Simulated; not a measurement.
## A computed series for TaC: response to strain

Base system: TaC in the rock salt structure (space group Fm-3m, No. 225; a = 4.476 Å; relaxed with 0.1 eV smearing). Axes: x, y, z lie along the cube axes.

Strains are applied to the cell and any free atomic positions relax; under biaxial strain the out-of-plane vector relaxes too.

All numbers come from PBE, PAW, 420 eV (scalar-relativistic without spin-orbit coupling).

Candidates:
(a) biaxial strain −4.02 %, plane normal [110]
(b) biaxial strain −0.66 %, plane normal [001]
(c) tensor shear ε_xy = −2.13 %
(d) biaxial strain +1.73 %, plane normal [111]

Notes on the quantities. energy relative to the base: free energy F.

Q: Order them by energy relative to the base, highest first.

A: (a) biaxial strain −4.02 %, plane normal [110] (+83 meV/atom), (d) biaxial strain +1.73 %, plane normal [111] (+12 meV/atom), (c) tensor shear ε_xy = −2.13 % (+11 meV/atom), (b) biaxial strain −0.66 %, plane normal [001] (+2.5 meV/atom)

No phonon test of stability was made. The final runs are not spin-polarised. An odd electron count without spin: TaC.
